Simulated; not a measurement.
Base system: InAs in the zinc blende structure (space group F-43m, No. 216; a = 6.0869 Å).

The other end (x = 1) is CdAs in the zinc blende structure (space group F-43m, No. 216; a hypothetical phase, not in the database extracts checked): 27.16 Å³/atom, gap zero; this end may not be an ambient phase.

Level of theory: PBEsol, no SOC.

For the base:

The volume per atom is 28.19 Å³.

Now apply this change: Cd replaces 50.0 % of the In, ordered in a cell of 4 atoms (starting symmetry P-4m2) and fully relaxed.

Starting cell:

```xyz
4
Lattice="0.0000 -3.0248 -3.0248 0.0000 -3.0248 3.0248 -6.0496 0.0000 0.0000" Properties=species:S:1:pos:R:3 pbc="T T T"
As    -1.5124    -4.5372     1.5124
As    -4.5372    -1.5124     1.5124
Cd     0.0000     0.0000     0.0000
In    -3.0248    -3.0248     0.0000
```

### Question
Predict the new mean first-shell distances, mixing energy and volume per atom.

### Answer
The mean first-shell distances amounts to In–As 2.616 Å (end compound 2.636 Å), Cd–As 2.629 Å (end compound 2.603 Å); the mixing energy comes out as -0.01 eV/atom (to 0.01 eV only: unlike meshes or grids) (against an end that may be hypothetical); the volume per atom drops by 0.56 Å³, from 28.19 Å³ to 27.63 Å³.

Each cell is one ordered arrangement of few atoms, which overstates ordering effects compared with a random alloy. Stability against distortions was not tested. The final runs are not spin-polarised. An odd electron count without spin: CdInAs2 and CdAs. A zero or small gap of InAs can be the functional's error rather than a property of the material.
